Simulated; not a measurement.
Seebeck coefficient (μV/K, mean over directions) of n-type KF (Fm-3m) against carrier density, PBEsol, rigid bands. Computed gap 6.15 eV; densities at which minority carriers matter at this gap, or further valleys turn the trend, are left out. Conductivity mass 0.55 mₑ (harmonic mean over directions), N_c = 1.0e19 cm⁻³ at 300 K.

```tsv
electron density	300 K	500 K
1e16 cm⁻³	-810	-877
1e17 cm⁻³	-612	…
1e18 cm⁻³	-414	-480
3e18 cm⁻³	-321	-386
1e19 cm⁻³	-223	-285
3e19 cm⁻³	…	-197
1e20 cm⁻³	-73	-114
3e20 cm⁻³	-37	-61
1e21 cm⁻³	-17	…
```

Problem. Fill in the missing entries.

Solution. 
- 1e17 cm⁻³, 500 K: -679
- 3e19 cm⁻³, 300 K: -141
- 1e21 cm⁻³, 500 K: -29

Rigid bands with a gap fixed in temperature, one relaxation time for all states, no polarons or phonon drag, and whether or not such doping can be reached. Spin-orbit coupling is left out.
